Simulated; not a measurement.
Step 1 of the relaxation of F interstitial in wurtzite ZnO, charge −1: positions (Å) and forces (eV/Å). These are PBE, PAW (plane waves to 420 eV) values and carry that method's errors. 2×2×2 shifted k-points, no spin polarisation. The relaxation began from host sites, with small random moves. Other starts of this defect can end lower.

```
97
Lattice="9.8385 0.0000 0.0000 0.0000 11.3605 0.0000 0.0000 0.0000 10.5876" Properties=species:S:1:pos:R:3:forces:R:3 pbc="T T T"
Zn     0.0048     1.8941     5.2781    0.2061   -0.0752   -0.0092
Zn     0.0544     3.7741     2.6607   -0.4867   -0.2951   -0.3414
Zn     1.5906     0.9455     2.6732    0.8680    0.3850    1.2678
Zn     1.6428     4.7271     5.2802    0.0057   -0.0567   -0.0039
O      0.0492     1.9017     2.0319   -2.9919    2.7074    1.6803
O     -0.0073     3.7912     4.6427    0.0721    0.1065    0.3501
O      1.6822     0.9517     4.6034   -0.4019   -0.1319    0.8941
O      1.6487     4.7345     1.9989    0.0826    0.3413   -0.0621
Zn    -0.0169     1.8787    10.5238   -0.8910    1.1235    0.0732
Zn    -0.0085     3.7841     7.9337    0.1139    0.0094    0.0007
Zn     1.6472     0.9517     7.9919    0.0947    0.0055   -0.2656
Zn     1.6428     4.7304    10.5716    0.1577    0.0102    0.1979
O     -0.0049     1.8982     7.2982    0.0721   -0.0204   -0.1818
O      0.0170     3.8443     9.9405   -0.1805   -0.5757   -0.1450
O      1.6908     0.9445     9.9707    3.5679    2.6683   -9.3887
O      1.6380     4.7320     7.2837   -0.0302    0.0948    0.0570
Zn     0.0002     7.5663     5.2909    0.0185    0.0765   -0.0313
Zn     0.0029     9.4073     2.6425    0.0643    0.8833   -0.1816
Zn     1.6470     6.6303     2.6429   -0.0308   -0.1072   -0.0746
Zn     1.6363    10.4056     5.2840    0.1067    0.2138    0.0003
O     -0.0081     7.5773     2.0003    0.0438   -0.3970   -0.1274
O      0.0028     9.4694     4.6373   -0.1406   -0.1377    0.1754
O      1.6487     6.6269     4.6455   -0.1433    0.0033    0.0008
O      1.5996    10.4540     1.9794    1.5411   -4.9654    3.7720
Zn    -0.0066     7.5686    10.5830    0.0473    0.2432   -0.1179
Zn    -0.0077     9.4718     7.9324    0.1498    0.0320    0.1808
Zn     1.6452     6.6288     7.9256   -0.0086   -0.0447    0.0567
Zn     1.6752    10.3961    10.6245    0.5728   -2.3018   -1.3634
O     -0.0049     7.5667     7.2953    0.0643    0.0705    0.0135
O      0.0015     9.5196     9.9683   -0.0570   -0.5671   -0.3173
O      1.6427     6.6263     9.9478   -0.0236    0.1662   -0.1236
O      1.6318    10.4180     7.2927    0.0108   -0.0946   -0.1100
Zn     3.2816     1.8996     5.2918    0.0887   -0.1131   -0.0464
Zn     3.2749     3.7796     2.6361    0.0346   -0.0961   -0.0073
Zn     4.9134     0.9505     2.6330   -0.1900    0.0986   -0.0069
Zn     4.9103     4.7331     5.2850    0.0113   -0.0475   -0.0232
O      3.2513     1.9047     2.0503    0.5784    0.0068   -0.5793
O      3.2806     3.7781     4.6434   -0.0264    0.2397    0.0573
O      4.9242     0.9532     4.6418    0.1182   -0.1131    0.0752
O      4.9138     4.7386     2.0037    0.0322    0.0541   -0.0807
Zn     3.3228     1.8911    10.5380   -0.2037    0.1944    0.5939
Zn     3.2749     3.7899     7.9255    0.0222   -0.1323    0.0373
Zn     4.9225     0.9524     7.9387   -0.1260    0.0270   -0.1069
Zn     4.9192     4.7424    10.5812   -0.0094   -0.1458    0.0273
O      3.2832     1.8954     7.2844    0.0863    0.0871   -0.0258
O      3.2762     3.7791     9.9426    0.1726    0.2894   -0.0869
O      4.9198     0.9556     9.9384    0.3479   -0.2133   -0.0366
O      4.9278     4.7314     7.2905   -0.0802    0.0759    0.0593
Zn     3.2772     7.5740     5.2769    0.0809    0.0842    0.0628
Zn     3.2199     9.4641     2.6451   -0.0950    0.3316   -0.1521
Zn     4.9235     6.6262     2.6309   -0.0254   -0.0014    0.1230
Zn     4.9267    10.4104     5.2820   -0.0639    0.1586   -0.0372
O      3.2816     7.5689     1.9913    0.0421   -0.0210    0.0023
O      3.2882     9.4678     4.6432    0.0090   -0.0773    0.1525
O      4.9163     6.6265     4.6540    0.0725    0.0396   -0.1096
O      4.9113    10.4180     1.9986   -0.0729   -0.2032   -0.0033
Zn     3.2761     7.5686    10.5861    0.0216    0.2680   -0.1174
Zn     3.2884     9.4681     7.9317   -0.1387    0.1174   -0.1939
Zn     4.9166     6.6221     7.9396    0.0665   -0.0021   -0.1048
Zn     4.9265    10.4189    10.5807   -0.0816    0.1052    0.1739
O      3.2875     7.5697     7.2913   -0.0460    0.0201    0.0095
O      3.2944     9.5146     9.9058   -0.0029   -0.5414    0.2930
O      4.9244     6.6341     9.9411   -0.0684    0.0314    0.0083
O      4.9222    10.4221     7.2907    0.0818   -0.0940   -0.0019
Zn     6.5655     1.8995     5.2867   -0.1678   -0.0204    0.0586
Zn     6.5519     3.7911     2.6352    0.1982   -0.0548   -0.0299
Zn     8.1777     0.9344     2.6936    0.4992    0.5363   -0.6138
Zn     8.2031     4.7394     5.2909   -0.0831   -0.1098   -0.0883
O      6.5588     1.8947     1.9897   -0.0666    0.0758    0.1054
O      6.5512     3.7875     4.6500    0.1001    0.1007   -0.0157
O      8.1955     0.9547     4.6482    0.0607   -0.1521    0.4444
O      8.2016     4.7374     1.9910    0.0311    0.0886    0.1374
Zn     6.5589     1.8883    10.5868   -0.0192    0.1417    0.0550
Zn     6.5626     3.7950     7.9333   -0.0448   -0.1450    0.0641
Zn     8.2022     0.9516     7.9258   -0.0723    0.0141   -0.1566
Zn     8.2048     4.7379    10.5744   -0.0670   -0.1060    0.2353
O      6.5526     1.8927     7.2987    0.0770    0.1020   -0.0773
O      6.5634     3.7913     9.9457   -0.0783    0.0455   -0.0752
O      8.1637     0.9742     9.8991    0.2525   -0.3256    0.2231
O      8.1962     4.7406     7.2973    0.0264   -0.0543   -0.0609
Zn     6.5672     7.5722     5.2889   -0.1450    0.0190    0.0157
Zn     6.5563     9.4607     2.6445   -0.0253    0.2348   -0.1243
Zn     8.1980     6.6328     2.6456   -0.0259   -0.2792   -0.1105
Zn     8.1952    10.4056     5.2841    0.0796    0.0936    0.0270
O      6.5632     7.5751     2.0064   -0.0396    0.0112   -0.1409
O      6.5672     9.4648     4.6425   -0.0365   -0.0609    0.0814
O      8.1906     6.6296     4.6427    0.1350    0.0067    0.0748
O      8.1677    10.4651     2.0009    0.1585   -0.6669   -0.1289
Zn     6.5549     7.5803    10.5750    0.0938   -0.1542    0.1218
Zn     6.5578     9.4730     7.9392   -0.0676   -0.0591   -0.1597
Zn     8.2026     6.6188     7.9322   -0.0436    0.0697    0.0487
Zn     8.1583    10.3790    10.5520    0.4000    0.5594    0.4096
O      6.5663     7.5687     7.2938   -0.0621    0.0685    0.0645
O      6.5528     9.4611     9.9420   -0.1757   -0.0920   -0.1401
O      8.1996     6.6180     9.9392   -0.0503    0.2682   -0.0268
O      8.1942    10.4115     7.2998   -0.0244   -0.0192   -0.0951
F      1.0909     0.5757     0.8779   -3.9279    0.0658    4.0485
```

The cell's energy here lies 6.31 eV above the relaxed end, reached after 10 steps.
